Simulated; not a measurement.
## Pressure series in MgTe

The reference is MgTe in the zinc blende structure (space group F-43m, No. 216; a = 6.4393 Å).

Cell and atoms are relaxed at each pressure.

Computed with PBEsol, PAW, 420 eV (no SOC).

Notes on the quantities. enthalpy: H = E + PV relative to the base's energy.

```json
[
 {"case": "base", "band gap": "2.35 eV", "volume per atom": "33.38 Å³", "enthalpy": "–"},
 {"case": "pressure −2 GPa", "band gap": "2.08 eV", "volume per atom": "35.54 Å³", "enthalpy": "-0.43 eV/atom"},
 {"case": "pressure −1 GPa", "band gap": "2.22 eV", "volume per atom": "34.37 Å³", "enthalpy": "-0.21 eV/atom"},
 {"case": "pressure 0.9 GPa", "band gap": "2.45 eV", "volume per atom": "32.60 Å³", "enthalpy": "+0.19 eV/atom"},
 {"case": "pressure 2.1 GPa", "band gap": "2.58 eV", "volume per atom": "31.67 Å³", "enthalpy": "+0.43 eV/atom"},
 {"case": "pressure 4.5 GPa", "band gap": "2.55 eV", "volume per atom": "30.17 Å³", "enthalpy": "+0.89 eV/atom"},
 {"case": "pressure 9 GPa", "band gap": "2.41 eV", "volume per atom": "28.05 Å³", "enthalpy": "+1.70 eV/atom"},
 {"case": "pressure 15 GPa", "band gap": "2.25 eV", "volume per atom": "26.03 Å³", "enthalpy": "+2.71 eV/atom"},
 {"case": "pressure 22.5 GPa", "band gap": "2.06 eV", "volume per atom": "24.20 Å³", "enthalpy": "+3.89 eV/atom"},
 {"case": "pressure 30 GPa", "band gap": "1.90 eV", "volume per atom": "22.82 Å³", "enthalpy": "+4.99 eV/atom"}
]
```

With Te present, leaving out spin-orbit coupling can change the band edges. Load acts through the strain it causes; cell and atoms are relaxed under it. Whether these cells are dynamically stable was not tested. Tetrahedral semiconductors of this kind turn to denser phases somewhere between about 1 and 50 GPa; those were not computed, so compressed cells here can lie past the real transition.
